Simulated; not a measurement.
# AlN: alloy series

Start from AlN in the zinc blende structure (space group F-43m, No. 216; a = 4.4032 Å).

The other end (x = 1) is GaN in the zinc blende structure (space group F-43m, No. 216): 11.76 Å³/atom, gap 1.54 eV; this end may not be an ambient phase.

Ga replaces a fraction x of Al; each row is one arrangement (x, atoms in the cell, starting space group or random), fully relaxed.

All numbers come from PBE, PAW, 420 eV (scalar-relativistic without spin-orbit coupling).

```tsv
Ga fraction x	volume per atom (Å³/atom)
0	10.671
0.25 (R3m, 8 atoms)	10.939
0.25 (Amm2, 8 atoms)	10.935
0.25 (Pmm2, 8 atoms)	10.933
0.333 (Imm2, 6 atoms)	?
0.667 (P3m1, 6 atoms)	11.392
0.75 (Amm2, 8 atoms)	11.481
0.75 (R3m, 8 atoms)	11.484
0.75 (Cm, 8 atoms)	11.479
1	11.763
```

Question: Fit V(x) = (1 − x) V(0) + x V(1) − b x(1 − x) with the ends held (b = 0 is Vegard's rule) to the rows shown and predict the withheld row.

Answer: Least squares on the printed values gives b = 0.04 Å³/atom, against 11.035 Å³/atom from the straight line alone (largest residual 0.003 Å³/atom); this predicts 11.025 Å³/atom, and the run gives 11.020 Å³/atom, 0.005 lower.

Each cell is one ordered arrangement of few atoms, which overstates ordering effects compared with a random alloy. Whether these cells are dynamically stable was not tested. This is not the structure that AlN has at room temperature and ambient pressure. This is not the structure that GaN has at room temperature and ambient pressure.
